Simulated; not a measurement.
A run: TlBr with a change (biaxial strain +0.42 %, plane normal [111], relaxed out of plane); the program, LDA, PAW, cutoff 420 eV, scalar-relativistic without spin-orbit coupling.

Input:

Input:
```yaml
crystal:
  lattice:
    - [5.4527171867, 0, 0]
    - [2.7263585933, 4.7221916033, 0]
    - [2.7263585933, -1.5740638678, 2.2120969315]
  atoms:
    - { symbol: Tl, position: [0, 0, 0] }
    - { symbol: Br, position: [0, 0.5, 0.5] }
basis: { ecutwfc: 420, ecutrho_ratio: 4, xc_grid: 2, fft_grid_basis: typed }
kpoints: { mp_grid: { grid: [9, 9, 9] } }
hamiltonian:
  xc: lda
  dispersion: none
  pseudopotentials: { kind: paw }
scf: { occupations: { method: fermi_dirac, width: 0.05 } }
relax: { f_tol: 0.005, max_steps: 50, cell: { stress_tol: 0.01, fix: [a, b, gamma] } }
output: { forces: true, stress: true }
checkpoint: { write: state.ck, write_every: 1000 }
```

Output (explanatory and most iteration lines left out):

```
Relaxation: its limit of steps is 50 (relax.max_steps)
Pseudopotential: Tl, paw, valence charge 13
Pseudopotential: Br, paw, valence charge 7
Crystal: 2 atoms, lattice volume = 56.959 Å³
Basis set: ecut = 420 eV, 1141 PW (Γ), exchange–correlation on 80×80×54 points (8 copies of the dense FFT grid, shifted against one another)
Bands: 14, of which v1, the nominal top of the filled ones, is band 10 counted from 1 (9 counted from 0)
Symmetry: 12 space group operations
Space group: R-3m (ITA 166), of the structure as read, at distance tolerance 3.8e-5 Å
k-points: 85 of 729
Functional: x = slater, c = lda
SCF iter   1: F=—  HF=-13841.932230 eV  |F-HF|=—  |Δ(HF+E_count)|=         —  Δρ=4.63e-3  dr2=1.22e-2  ethr=1.77e-3  ⟨swp⟩=6.3  Hψ=6778  notcnv=0
SCF iter   2: F=—  HF=-13841.926589 eV  |F-HF|=—  |Δ(HF+E_count)|=   5.64e-3  Δρ=1.82e-3  dr2=9.95e-4  ethr=6.11e-5  ⟨swp⟩=2.2  Hψ=2662  notcnv=0
SCF 1 converged in 6 iterations: F = -13841.926290 eV  dr2 = 1.11e-9
relax step   1: F+E_penalty+E_count = -13841.92628954 eV  Δ(F+E_penalty+E_count) = +0.000e0 eV  max|allowed force component| = 1.315e-30 eV/Å  Δτ_max = 0.0000 Å  P = -0.212 GPa  Ω = 56.959 Å³  fix = [a, b, gamma]  reactions: a -0.268, b -0.268 GPa  (6 SCF iters, dr2 threshold 1.00e-7 eV, accepted)
[... steps on the carried basis left out ...]
relax step   3: F+E_penalty+E_count = -13841.92634340 eV  Δ(F+E_penalty+E_count) = -1.666e-5 eV  max|allowed force component| = 1.249e-30 eV/Å  Δτ_max = 0.0000 Å  P = -0.149 GPa  Ω = 56.851 Å³  energy of the carried Pulay correction = +2.025e-5 eV  fix = [a, b, gamma]  reactions: a -0.223, b -0.223 GPa  (4 SCF iters, dr2 threshold 5.41e-9 eV, accepted)
Crystal: 2 atoms, lattice volume = 56.851 Å³
SCF iter   1: F=—  HF=-13841.926324 eV  |F-HF|=—  |Δ(HF+E_count)|=         —  Δρ=3.46e-6  dr2=1.12e-9  ethr=1.36e-7  ⟨swp⟩=4.5  Hψ=11167  notcnv=0
SCF iter   2: F=—  HF=-13841.926323 eV  |F-HF|=—  |Δ(HF+E_count)|=   9.13e-7  Δρ=1.61e-6  dr2=3.20e-10  ethr=5.60e-12  ⟨swp⟩=3.6  Hψ=3080  notcnv=0
SCF 4 converged in 5 iterations: F = -13841.926323 eV  dr2 = 9.05e-14
SCF converged after 5 iterations
Free energy (F): -13841.926323 eV
Internal energy: -13841.926323 eV  (E = F + TS)
E sigma→0 (E₀):  -13841.926323 eV
Fermi energy:    7.010210 eV
--- Forces (eV/Å), atoms counted from 1 ---
  atom   1  Tl    -0.00000000     0.00000000     0.00000000
  atom   2  Br    -0.00000000    -0.00000000     0.00000000
--- Stress (GPa, compression-positive) ---
       -0.223242      -0.000000      -0.000000
       -0.000000      -0.223242      -0.000000
       -0.000000      -0.000000       0.000709
  P = ⅓ Tr σ = -0.1486 GPa (-1.486 kbar)
--- Relaxed structure (3 steps of the walk, 3 accepted, 1 SCFs on fresh bases) ---
  cell:  # Å, volume = 56.8508 Å³
    - [5.452717186680245, 2.8867636784640932e-11, 8.216548489096294e-11]
    - [2.7263585933151226, 4.722191603331542, 7.66611217726524e-11]
    - [2.7263585933151857, -1.5740638677745709, 2.2079033002155213]
  atoms:
    - { symbol: Tl, position: [1.955779466067568e-37, -2.323345075130796e-38, -6.459325608311446e-48] }
    - { symbol: Br, position: [0.0, 0.4999999999999999, 0.4999999999999999] }
```

Spin-orbit coupling, missing from the scalar runs, can matter with Tl. Whether these cells are dynamically stable was not tested. The cell was made from TlBr in the CsCl type structure (space group Pm-3m, No. 221) by this change: biaxial strain +0.42 %, plane normal [111], relaxed out of plane.
